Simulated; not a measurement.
## Sc2Si2O7 (space group C2/m, No. 12)

```cif
data_O14Sc4Si4
_chemical_formula_sum 'Sc4 Si4 O14'
_space_group_name_H-M_alt 'C2/m'
_space_group_IT_number 12
_space_group_name_Hall '-C 2y'
_cell_length_a 6.47931
_cell_length_b 8.48861
_cell_length_c 4.69545
_cell_angle_alpha 90.000
_cell_angle_beta 102.666
_cell_angle_gamma 90.000
loop_
_atom_site_label
_atom_site_type_symbol
_atom_site_symmetry_multiplicity
_atom_site_Wyckoff_symbol
_atom_site_fract_x
_atom_site_fract_y
_atom_site_fract_z
_atom_site_occupancy
Sc1 Sc 4 g 0.00000 0.30955 0.00000 1
Si1 Si 4 i 0.22610 0.00000 0.40729 1
O1 O 8 j 0.23643 0.15883 0.21187 1
O2 O 2 c 0.50000 0.50000 0.50000 1
O3 O 4 i 0.10309 0.50000 0.27858 1
```
(The calculation used a cell of 11 atoms; values per cell refer to that cell.)

All numbers come from plane-wave PAW DFT at the PBEsol level (unnamed code 420 eV), no spin-orbit coupling. Settings: 5×5×6 k-points, 0.05 eV Fermi–Dirac smearing.

The volume per atom is 11.45 Å³. The density comes out as 3.40 g/cm³ and the band gap comes out as 4.43 eV (uncertain: the edges found on the path are not clean extrema). The total energy is -855.402 eV/atom (σ→0; compares only within this code and set-up).

No phonon test of stability was made. The final runs are not spin-polarised.
